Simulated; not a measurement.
GaN (wurtzite), cut as (11-20) film, 2 layers, bare; geometry relaxed with PBE. The relaxation kept the symmetry of its start, so a lower minimum of less symmetry isn't excluded. The in-plane lattice is held at the bulk value. The smallest surface cell admits no reconstruction. With PBE run with an electronic-structure code the gap on the k-mesh of the run is 2.26 eV. k-points: Γ-centred 5×5×1 mesh; occupations: Fermi-Dirac, 0.020 eV; spin polarisation not allowed. No spin-orbit coupling.

### Question
What gap does the program with HSE06 give on the same geometry and mesh?

### Answer
3.43 eV, wider by 1.17 eV.
